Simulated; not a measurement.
# Response to strain in HfSi

Take HfSi (space group Pnma, No. 62; a = 6.900 Å, b = 3.792 Å, c = 5.249 Å) as the base. Axes: x, y, z lie along a, b, c of the conventional cell.

Strains are applied to the cell and any free atomic positions relax; under biaxial strain the out-of-plane vector relaxes too; under stress the whole cell relaxes.

The values are results of PBE (plane waves to 420 eV, PAW, scalar-relativistic without spin-orbit coupling), earlier PAW set, not measurements.

Notes on the quantities. pressure: mean of the normal stresses, compression positive.

```tsv
change	volume per atom	pressure	space group
base	17.17 Å³	0.0 GPa	Pnma (No. 62)
biaxial strain −2.92 %, plane normal [001], relaxed out of plane	16.44 Å³	7.0 GPa	Pnma (No. 62)
biaxial strain −2.01 %, plane normal [001], relaxed out of plane	16.66 Å³	4.6 GPa	Pnma (No. 62)
biaxial strain +2.27 %, plane normal [001], relaxed out of plane	(withheld)	(withheld)	Pnma (No. 62)
isotropic strain −2.70 %	15.82 Å³	14.6 GPa	Pnma (No. 62)
isotropic strain −0.83 %	16.75 Å³	3.9 GPa	Pnma (No. 62)
isotropic strain +0.20 %	17.27 Å³	-0.9 GPa	Pnma (No. 62)
uniaxial stress, 5 GPa tension along x	17.39 Å³	–	Pnma (No. 62)
tensor shear ε_xy = −2.27 %	17.16 Å³	0.5 GPa	P2_1/c (No. 14)
```

Question: Complete the table.

Answer: 
- biaxial strain +2.27 %, plane normal [001], relaxed out of plane, volume per atom: 17.75 Å³
- biaxial strain +2.27 %, plane normal [001], relaxed out of plane, pressure: -4.2 GPa

Without a gap, meshes like the base's 7×12×9 leave anisotropic stresses uncertain by several tenths of a GPa, and small strain energies with them. Stability under load was not tested beyond the relaxation. The final runs are not spin-polarised.

The program is a code for electronic structure.
